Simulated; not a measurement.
**Carrier properties of monolayer As (puckered, black-phosphorus type)**

```xyz
4
Lattice="4.9608 0.0000 0.0000 0.0000 3.6783 0.0000 0.0000 0.0000 18.2807" Properties=species:S:1:pos:R:3 pbc="T T T"
As     2.8697     0.0000    10.3271
As     4.5714     1.8391    10.3271
As     2.0911     0.0000     7.9535
As     0.3893     1.8391     7.9535
```

All values below come from PBE, rigid bands (plane waves, PAW, scalar-relativistic). Condition of this run: uniaxial strain xx +4 %, other axes clamped. Geometry: cell and atoms relaxed with PBE, then strained as said, with no further relaxation of the atoms.

```
Quantity                                                        Value
----------------------------------------------  ---------------------
band gap                                                      1.07 eV
electron conductivity mass (300 K, dilute)      0.24 (x), 1.04 (y) mₑ
effective density of states N_c (300 K)                   6.2e12 cm⁻²
Seebeck coefficient, n-type 1.8e12 cm⁻², 300 K              -314 μV/K
```

The Seebeck coefficient is the mean of -282 (x) and -345 (y) μV/K. Rigid bands; masses and Seebeck coefficients take one relaxation time τ for all states and one kind of carrier; polarons and phonon drag are left out. Spin-orbit coupling is left out.
